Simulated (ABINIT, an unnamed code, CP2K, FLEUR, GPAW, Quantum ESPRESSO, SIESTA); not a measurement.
Code comparison for Ag₂O (Pn-3m, 6 atoms in the cell)

Self-consistent single point, at a second geometry (lattice scaled by 0.98). First geometry:

```
CELL_PARAMETERS angstrom
      4.84352     0.00000     0.00000
      0.00000     4.84352     0.00000
      0.00000     0.00000     4.84352
ATOMIC_POSITIONS crystal
  Ag 0.75000 0.25000 0.75000
  Ag 0.25000 0.75000 0.75000
  Ag 0.75000 0.75000 0.25000
  Ag 0.25000 0.25000 0.25000
  O  0.00000 0.00000 0.00000
  O  0.50000 0.50000 0.50000
```

Shared settings, as the unnamed code writes them: kpoints.mp_grid.grid = 5 5 5; scf.occupations.method = fermi_dirac; scf.occupations.width = 0.05 eV. Potentials and cutoffs stand in the table.

| code | model | ΔF from the first geometry (meV/atom) | pressure (GPa) | cutoff |
|---|---|---|---|---|
| Quantum ESPRESSO | PBE, PseudoDojo standard norm-conserving (PBE) pseudopotentials | 6.1 | 3.24 | 85 Ry |
| ABINIT | PBE, norm-conserving pseudopotentials (PseudoDojo nc-sr-05 PBE standard) | 6.1 | 3.22 | 84 Ry |
| CP2K | PBE, GPW, DZVP-MOLOPT-PBE-GTH basis, GTH-PBE potentials (POTENTIAL_UZH) | 13.4 | 4.56 | grid 500 Ry |
| SIESTA | GGA PBE, numerical atomic orbitals DZP, PseudoDojo PBE standard norm-conserving potentials (rewritten from UPF to PSML) | -12.7 | 0.78 | grid 400 Ry |
| GPAW | PBE, GPAW PAW datasets PBE (gpaw-data 1.0.1) | 6.2 | – | 950 eV |
| FLEUR | PBE, all-electron FLAPW (FLEUR), scalar-relativistic valence | 6.5 | – | Kmax 4.5 1/bohr |
| unnamed code | PBE, default PAW files | 5.9 | 2.95 | default |

A dash marks a value that a program does not give, or that is left out as unsure.

No clean gap comes from Quantum ESPRESSO, ABINIT, CP2K, SIESTA, GPAW and the unnamed code: levels at the Fermi energy touch, overlap or are partly filled at this smearing.

The spread over the programs that give each value: ΔF from the first geometry within 26.1 meV/atom; pressure within 3.78 GPa.

CP2K and SIESTA use small atom-centred bases, whose incompleteness enters pressures, forces and empty levels differently from a plane-wave cutoff. FLEUR treats all electrons, but the usual bases taken here (sphere radii, linearisation, local orbitals, empty states) were not tested for convergence, so the values are no reference for the others. The unnamed code's pressure is given at a fixed set of plane waves, as the other plane-wave codes print theirs; with its correction for the finite basis it is 3.24 GPa (the shift of 0.29 GPa shows how far the cutoff is from converged). The pressure of GPAW is left out: its cutoff lies under the one at which its stress was checked. In the pressure, CP2K (by 1.34) and SIESTA (by 2.43) lie more than 1 GPa from the median of the plane-wave programs.

The starting cell has typed, rounded lattice constants, without a prior relaxation at this level. Its lattice was rescaled by a random factor within 2.5 % of one. For this run, on top of that: lattice scaled by 0.98.

Keys are those of the unnamed code.
